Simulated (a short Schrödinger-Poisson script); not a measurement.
System: gated Al0.25Ga0.75N/GaN polarisation-induced gas, at 300 K.

```
layer       material  thickness (nm)  Na (cm⁻³)
-----  -------------  --------------  ---------
1      Al0.25Ga0.75N              10          -
2                GaN            6000       3e15
```

Constants are typed, rounded textbook-type inputs, not results; the design itself was drawn at random and stands for no fabricated device. Al0.25Ga0.75N: permittivity 9.35, conduction-band edge (eV) 0.336, gap (eV) 3.91, electron mass (mₑ) 0.23, Nv at 300 K (cm⁻³) 4.6e19. GaN: permittivity 9.5, conduction-band edge (eV) 0, gap (eV) 3.43, Nv at 300 K (cm⁻³) 4.6e19.

Channel valleys (confinement mass, in-plane density-of-states mass, number): Γ 0.2, 0.2, 1. At the gate the conduction-band edge of layer 1 lies 1.17 eV − eVg above the Fermi level of the channel; the field vanishes at the back. Sheet of polarisation charge: +1.2e13 e/cm² at 10 nm from the gate. The barrier under the gate holds no holes. Gaps are held at their typed values at every temperature. Mesh 0.08 nm at interfaces.

From a short Schrödinger-Poisson script (our own, NumPy): 1D Poisson equation in equilibrium, electrons quantum, Hartree (BenDaniel-Duke, 40 states a valley, the channel's in-plane mass for all, wave functions free to enter the barrier), parabolic valleys, classical holes, full ionisation, no traps, pinning or gate leakage.

The same stack at other levels of the model or other numerical settings:

```
run                                                                  sheet density of all electrons at Vg = 0.5 V (cm⁻²)  sheet density of all electrons at Vg = -1 V (cm⁻²)  capacitance at Vg = 0.5 V (μF/cm²)  centroid of the channel electrons at Vg = 0.5 V (nm)  rough cost against the base
-------------------------------------------------------------------  ---------------------------------------------------  --------------------------------------------------  ----------------------------------  ----------------------------------------------------  ---------------------------
base                                                                                                             8.43e12                                             1.68e12                               0.759                                                  2.07                      about 1
electrons treated as classical, Boltzmann                                                                        9.25e12                                                   …                               0.802                                                  0.85                         0.03
electrons treated as classical, Fermi-Dirac                                                                      8.48e12                                             1.82e12                               0.731                                                  1.76                          0.1
electrons treated as quantum, Hartree plus LDA exchange-correlation                                              8.64e12                                                   …                               0.766                                                     …                            2
mesh six times as coarse                                                                                         8.43e12                                             1.68e12                               0.760                                                  2.00                          0.3
one subband a valley                                                                                             8.38e12                                             1.66e12                               0.754                                                  1.60                          0.4
```

Q: Some entries are withheld; supply them.

A: 
- electrons treated as quantum, Hartree plus LDA exchange-correlation, centroid of the channel electrons at Vg = 0.5 V (nm): 1.87
- electrons treated as quantum, Hartree plus LDA exchange-correlation, sheet density of all electrons at Vg = -1 V (cm⁻²): 1.78e12
- electrons treated as classical, Boltzmann, sheet density of all electrons at Vg = -1 V (cm⁻²): 1.92e12

The classical rows ignore confinement, and Boltzmann statistics overrate the density once the band edge passes the Fermi level.
